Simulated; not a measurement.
Seebeck coefficient (μV/K, mean over directions) of p-type ZnO (P6_3mc) against carrier density, r2SCAN with spin-orbit coupling, rigid bands. Computed gap 1.22 eV; densities at which minority carriers matter at this gap, or further valleys turn the trend, are left out. Conductivity mass 2.1 mₑ (harmonic mean over directions), N_v = 7.8e19 cm⁻³ at 300 K.

| hole density | 300 K | 500 K |
|---|---|---|
| 1e16 cm⁻³ | ? | 1109 |
| 1e17 cm⁻³ | 827 | ? |
| 1e18 cm⁻³ | 629 | 712 |
| 3e18 cm⁻³ | 535 | 617 |
| 1e19 cm⁻³ | 432 | 514 |
| 3e19 cm⁻³ | 340 | 420 |
| 1e20 cm⁻³ | ? | 320 |
| 3e20 cm⁻³ | 165 | 233 |
| 1e21 cm⁻³ | 98 | 149 |

### Question
Some entries are withheld; supply them.

### Answer

- 1e16 cm⁻³, 300 K: 1026
- 1e17 cm⁻³, 500 K: 910
- 1e20 cm⁻³, 300 K: 245

Rigid bands with a gap fixed in temperature, one relaxation time for all states, no polarons or phonon drag, and whether or not such doping can be reached.
